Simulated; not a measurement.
A periodic model of molten Ta14Zr6O47: The frame is taken from the liquid, at a set temperature of 2600 K (mean kinetic temperature of the stretch 2548 K), run with the CHGNet potential and a short-range wall. O atoms were pushed apart under 1.9 Å during the dynamics, to hinder bonds among them. The volume is set by the preparation, not predicted. It is a model cell: composition and starting density were chosen by hand, and all elements were melted together. The stretch lasted under a few ps.

```yaml
crystal:
  lattice:
    - [9.56259, 0.00000, 0.00000]
    - [0.00000, 9.56259, 0.00000]
    - [0.00000, 0.00000, 9.56259]
  atoms:
    - { symbol: Ta, position: [0.58802, 0.50995, 0.52960] }
    - { symbol: Ta, position: [0.37781, 0.39644, 0.82667] }
    - { symbol: Ta, position: [0.48498, 0.04793, 0.99346] }
    - { symbol: Ta, position: [0.66580, 0.00812, 0.49463] }
    - { symbol: Ta, position: [0.76431, 0.17605, 0.14063] }
    - { symbol: Ta, position: [0.45101, 0.36319, 0.21357] }
    - { symbol: Ta, position: [0.26621, 0.90487, 0.75497] }
    - { symbol: Ta, position: [0.33325, 0.07288, 0.29258] }
    - { symbol: Ta, position: [0.89424, 0.76623, 0.61502] }
    - { symbol: Ta, position: [0.08414, 0.84544, 0.11568] }
    - { symbol: Ta, position: [0.47919, 0.73322, 0.26345] }
    - { symbol: Ta, position: [0.92067, 0.46090, 0.49830] }
    - { symbol: Ta, position: [0.19579, 0.26431, 0.59433] }
    - { symbol: Ta, position: [0.72426, 0.26277, 0.77872] }
    - { symbol: Zr, position: [0.00262, 0.10327, 0.40005] }
    - { symbol: Zr, position: [0.21820, 0.69046, 0.49658] }
    - { symbol: Zr, position: [0.85386, 0.61614, 0.14875] }
    - { symbol: Zr, position: [0.04623, 0.16913, 0.95430] }
    - { symbol: Zr, position: [0.07362, 0.59781, 0.86802] }
    - { symbol: Zr, position: [0.57534, 0.66619, 0.90240] }
    - { symbol: O, position: [0.77121, 0.63111, 0.98163] }
    - { symbol: O, position: [0.73554, 0.15023, 0.35240] }
    - { symbol: O, position: [0.70703, 0.81050, 0.68901] }
    - { symbol: O, position: [0.95508, 0.15510, 0.19555] }
    - { symbol: O, position: [0.03732, 0.66998, 0.07097] }
    - { symbol: O, position: [0.92015, 0.26764, 0.74773] }
    - { symbol: O, position: [0.88720, 0.43523, 0.31125] }
    - { symbol: O, position: [0.99938, 0.67421, 0.46592] }
    - { symbol: O, position: [0.44592, 0.72945, 0.06245] }
    - { symbol: O, position: [0.13444, 0.76482, 0.69464] }
    - { symbol: O, position: [0.70201, 0.02188, 0.02910] }
    - { symbol: O, position: [0.02166, 0.28727, 0.49901] }
    - { symbol: O, position: [0.30695, 0.58895, 0.79660] }
    - { symbol: O, position: [0.92720, 0.60844, 0.73509] }
    - { symbol: O, position: [0.40857, 0.54711, 0.22981] }
    - { symbol: O, position: [0.74372, 0.38255, 0.62412] }
    - { symbol: O, position: [0.18973, 0.45293, 0.54145] }
    - { symbol: O, position: [0.34560, 0.28368, 0.96227] }
    - { symbol: O, position: [0.66428, 0.61595, 0.28527] }
    - { symbol: O, position: [0.21132, 0.11732, 0.47169] }
    - { symbol: O, position: [0.65034, 0.35894, 0.12559] }
    - { symbol: O, position: [0.44826, 0.50303, 0.00872] }
    - { symbol: O, position: [0.13017, 0.99809, 0.25208] }
    - { symbol: O, position: [0.49364, 0.92936, 0.19224] }
    - { symbol: O, position: [0.16607, 0.38618, 0.76777] }
    - { symbol: O, position: [0.42543, 0.61650, 0.49758] }
    - { symbol: O, position: [0.35316, 0.88473, 0.59624] }
    - { symbol: O, position: [0.99682, 0.95879, 0.97853] }
    - { symbol: O, position: [0.91707, 0.81489, 0.21483] }
    - { symbol: O, position: [0.89207, 0.96055, 0.52073] }
    - { symbol: O, position: [0.67512, 0.08938, 0.67124] }
    - { symbol: O, position: [0.06950, 0.41504, 0.98727] }
    - { symbol: O, position: [0.47823, 0.05747, 0.41848] }
    - { symbol: O, position: [0.39225, 0.29601, 0.63335] }
    - { symbol: O, position: [0.43925, 0.89974, 0.86007] }
    - { symbol: O, position: [0.57745, 0.84157, 0.42457] }
    - { symbol: O, position: [0.28332, 0.27697, 0.25660] }
    - { symbol: O, position: [0.75315, 0.59747, 0.49908] }
    - { symbol: O, position: [0.21381, 0.81989, 0.94332] }
    - { symbol: O, position: [0.50379, 0.14782, 0.19096] }
    - { symbol: O, position: [0.16090, 0.10283, 0.74320] }
    - { symbol: O, position: [0.28600, 0.78395, 0.32284] }
    - { symbol: O, position: [0.57780, 0.51195, 0.72872] }
    - { symbol: O, position: [0.83758, 0.23281, 0.96308] }
    - { symbol: O, position: [0.30267, 0.05864, 0.08195] }
    - { symbol: O, position: [0.51011, 0.36070, 0.39756] }
    - { symbol: O, position: [0.55939, 0.20901, 0.86153] }
```

Method: PBE, scalar-relativistic without spin-orbit coupling (plane waves to 420 eV, PAW). Sampling: the zone centre alone; Fermi-Dirac width 0.1 eV; no spin polarisation.

Q: What static pressure (without the ions' kinetic part) does the frame have on this sampling and cutoff?

A: 28.9 kbar

Q: Which atoms bear the largest forces, and how large is the r.m.s. force component?

A: Ta13 (8.81 eV/Å along [0.47, 0.42, 0.78]), Zr19 (7.73 eV/Å along [0.83, -0.48, 0.28]), Zr17 (7.18 eV/Å along [-0.28, -0.25, 0.93]), Ta10 (6.51 eV/Å along [0.38, 0.90, -0.20]), O37 (6.11 eV/Å along [-0.24, 0.81, -0.54]), O38 (5.88 eV/Å along [-0.35, -0.70, 0.62]), O25 (5.40 eV/Å along [0.23, -0.91, -0.34]), Ta5 (5.35 eV/Å along [-0.94, 0.22, 0.27]). The r.m.s. component is 2.18 eV/Å.
